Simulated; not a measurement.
MgSe under load (space group Immm): band-edge transport data

```yaml
crystal:
  lattice:
    - [0.01438, 2.74621, 2.73019]
    - [2.74621, 0.01438, 2.73019]
    - [2.76059, 2.76059, 0.00000]
  atoms:
    - { symbol: Mg, position: [0.00000, 0.00000, 0.00000] }
    - { symbol: Se, position: [0.50000, 0.50000, 0.50000] }
```

The numbers are results of r2SCAN with spin-orbit coupling, rigid bands (plane waves, PAW), not measurements. Condition of this run: uniaxial stress along [110] of -1 GPa (compression positive) (the target of the relaxation). Geometry: cell and atoms relaxed with r2SCAN, then loaded as said.

```yaml
band_gap: 2.28 eV
electron conductivity mass (300 K, dilute): 0.29 (x), 0.29 (y), 0.37 (z) mₑ
hole conductivity mass (300 K, dilute): 0.76 (x), 0.76 (y), 1.01 (z) mₑ
effective density of states N_c (300 K): 7.3e18 cm⁻³
effective density of states N_v (300 K): 2.4e19 cm⁻³
density_of_states_mass_electrons: 0.44 mₑ
density_of_states_mass_holes: 0.96 mₑ
Seebeck coefficient, n-type 1e19 cm⁻³, 300 K: -238 μV/K
best n-type power factor at 300 K for τ = 10 fs (best axis; densities from 1e16 to 1e21 cm⁻³ tried, whether or not they can be reached): 6.8 μW/(cm·K²) at 3e19 cm⁻³
Seebeck coefficient, p-type 1e19 cm⁻³, 300 K: 335 μV/K
```

Rigid bands; masses and Seebeck coefficients take one relaxation time τ for all states and one kind of carrier; polarons and phonon drag are left out. The masses are given along the cubic axes x, y and z, which in the xy plane are not the principal axes under this load: holes are much heavier along [110] than along [1-10], though x and y are equal.
